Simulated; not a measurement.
Start of a relaxation of Ba(Ti,Pb)O3 alloy cell Ba2PbTiO6 (perovskite start), prepared with a machine-learned potential:

```yaml
crystal:
  lattice:
    - [4.19170, 4.19133, 0.00011]
    - [-4.19080, 4.19043, -0.00079]
    - [0.00091, -0.00068, 8.38533]
  atoms:
    - { symbol: Ba, position: [0.99578, 0.99903, 0.99610] }
    - { symbol: Ba, position: [0.99552, 0.99825, 0.49599] }
    - { symbol: Ba, position: [0.49659, 0.49958, 0.99684] }
    - { symbol: Ba, position: [0.49621, 0.49899, 0.49671] }
    - { symbol: Ti, position: [0.49508, 0.99881, 0.24486] }
    - { symbol: Pb, position: [0.49569, 0.99858, 0.74601] }
    - { symbol: Pb, position: [0.99577, 0.49847, 0.24630] }
    - { symbol: Ti, position: [0.99633, 0.49826, 0.74627] }
    - { symbol: O, position: [0.49476, 0.99726, 0.00892] }
    - { symbol: O, position: [0.49499, 0.00033, 0.48363] }
    - { symbol: O, position: [0.99828, 0.50256, 0.98386] }
    - { symbol: O, position: [0.99666, 0.49439, 0.50922] }
    - { symbol: O, position: [0.25911, 0.76085, 0.24719] }
    - { symbol: O, position: [0.23065, 0.73676, 0.74373] }
    - { symbol: O, position: [0.73294, 0.23480, 0.24586] }
    - { symbol: O, position: [0.76128, 0.25845, 0.74831] }
    - { symbol: O, position: [0.25811, 0.23546, 0.24347] }
    - { symbol: O, position: [0.23408, 0.26246, 0.74818] }
    - { symbol: O, position: [0.73292, 0.76092, 0.24452] }
    - { symbol: O, position: [0.75474, 0.73261, 0.74515] }
```

Method: PBE (plane waves to 420 eV, PAW). No spin–orbit coupling; the runs are not spin-polarised. Its k-point mesh 5×5×4, Fermi–Dirac width 0.05 eV.

Held fixed: nothing of the cell; free forces relaxed under 0.03 eV/Å.

**Question.** What does it relax into, and how much energy is released?

**Answer.** The energy falls by 0.028 eV, and the cell shrinks slightly, keeping its alternating Ti and Pb. Its octahedra, almost untilted at the start, tilt slightly. A tight symmetry search gives P1, but only because of small leftover displacements: but for these, the end has inversion centres at the Ti atoms.

```yaml
crystal:
  lattice:
    - [4.17271, 4.17153, 0.00202]
    - [-4.17505, 4.17387, -0.00036]
    - [0.00237, 0.00166, 8.34532]
  atoms:
    - { symbol: Ba, position: [0.99541, 0.99829, 0.99628] }
    - { symbol: Ba, position: [0.99607, 0.99842, 0.49615] }
    - { symbol: Ba, position: [0.49592, 0.49832, 0.99598] }
    - { symbol: Ba, position: [0.49560, 0.49816, 0.49634] }
    - { symbol: Ti, position: [0.49589, 0.99818, 0.24642] }
    - { symbol: Pb, position: [0.49566, 0.99826, 0.74625] }
    - { symbol: Pb, position: [0.99576, 0.49824, 0.24610] }
    - { symbol: Ti, position: [0.99548, 0.49828, 0.74610] }
    - { symbol: O, position: [0.49348, 0.98501, 0.00846] }
    - { symbol: O, position: [0.49824, 0.01156, 0.48343] }
    - { symbol: O, position: [0.99810, 0.51163, 0.98349] }
    - { symbol: O, position: [0.99330, 0.48509, 0.50851] }
    - { symbol: O, position: [0.26410, 0.75484, 0.25386] }
    - { symbol: O, position: [0.22801, 0.74146, 0.73795] }
    - { symbol: O, position: [0.72726, 0.24204, 0.23804] }
    - { symbol: O, position: [0.76377, 0.25529, 0.75381] }
    - { symbol: O, position: [0.25214, 0.22979, 0.24069] }
    - { symbol: O, position: [0.23904, 0.26657, 0.75128] }
    - { symbol: O, position: [0.73937, 0.76709, 0.25138] }
    - { symbol: O, position: [0.75287, 0.73032, 0.74056] }
```
